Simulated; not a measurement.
Start from CdSiP₂ in the chalcopyrite structure (space group I-42d, No. 122; a = 5.644 Å, c = 10.500 Å).

Levels (PAW): PBEsol (420 eV, no spin-orbit coupling); HSE06 (420 eV, without spin-orbit coupling).

The geometry is relaxed with PBEsol.

| Property | Result |
|---|---|
| PBEsol lowest conduction level above the VBM at special points | Γ 1.24 eV; S 1.66 eV; S₀ 1.66 eV |

With HSE06 at the same geometry, the lowest conduction level above the VBM at special points becomes Γ 2.00 eV; S 2.45 eV; S₀ 2.45 eV (PBEsol: Γ 1.24 eV; S 1.66 eV; S₀ 1.66 eV).

Single points use the geometry relaxed with PBEsol. The levels and masses belong to the bands next to the band gap. Whether these cells are dynamically stable was not tested.
